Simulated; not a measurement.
Base system: SnO in the litharge type structure (space group P4/nmm, No. 129; a = 3.793 Å, c = 4.764 Å; layered, stacked along the Cartesian z axis).

Computed with r2SCAN+rVV10/PAW, no spin-orbit coupling.

For the base:

```
Item            Result
-------------  -------
Gap character   indirect, near Γ → M (nearly closed, 0.009 eV on the k-mesh)
Pressure       0.0 GPa
```

Now apply this change: an isotropic linear strain of +2.51 %, atoms relaxed at fixed cell.

Q: How does this affect the gap character, pressure and energy relative to the base?

A: The gap stays indirect but opens from about 0.01 to 0.67 eV, and still runs from near Γ to M; the pressure (mean of the normal stresses, compression positive) goes from zero to -3.6 GPa; the energy goes up by 16 meV/atom.

Whether these cells are dynamically stable was not tested. All final runs are without spin polarisation. The zero or small gap of SnO can change with the level of theory.
